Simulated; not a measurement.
**BP, response to strain**

The parent structure is BP in the zinc blende structure (space group F-43m, No. 216; a = 4.5483 Å). Axes: x, y, z lie along the cube axes.

Strains are applied to the cell and any free atomic positions relax; under biaxial strain the out-of-plane vector relaxes too; under stress the whole cell relaxes.

Calculations: plane-wave PAW DFT at the PBE level (unnamed code 420 eV), spin-orbit coupling left out, earlier PAW set.

Notes on the quantities. pressure: mean of the normal stresses, compression positive; energy relative to the base: free energy F.

| change | pressure | smallest direct gap | band gap | energy relative to the base | shortest interatomic distance |
|---|---|---|---|---|---|
| base | 0.00 GPa | 3.39 eV | 1.25 eV | 0 meV/atom | 1.969 Å |
| biaxial strain −0.91 %, plane normal [001], relaxed out of plane | 2.39 GPa | 3.35 eV | 1.13 eV | +2.4 meV/atom | 1.960 Å |
| biaxial strain +1.79 %, plane normal [001], relaxed out of plane | … | … | … | … | … |
| uniaxial strain ε_zz = −5.10 % | 9.29 GPa | 2.96 eV | 0.39 eV | +34 meV/atom | 1.937 Å |
| uniaxial strain ε_zz = −1.63 % | 2.74 GPa | 3.25 eV | 0.98 eV | +3.4 meV/atom | 1.959 Å |
| uniaxial stress, 2 GPa tension along z | – | 3.35 eV | 1.20 eV | +0.5 meV/atom | 1.972 Å |

Problem. What belongs in the blanks?

Solution. 
- biaxial strain +1.79 %, plane normal [001], relaxed out of plane, pressure: -4.27 GPa
- biaxial strain +1.79 %, plane normal [001], relaxed out of plane, smallest direct gap: 3.10 eV
- biaxial strain +1.79 %, plane normal [001], relaxed out of plane, band gap: 0.92 eV
- biaxial strain +1.79 %, plane normal [001], relaxed out of plane, energy relative to the base: +8.7 meV/atom
- biaxial strain +1.79 %, plane normal [001], relaxed out of plane, shortest interatomic distance: 1.988 Å

Stability under load was not tested beyond the relaxation.
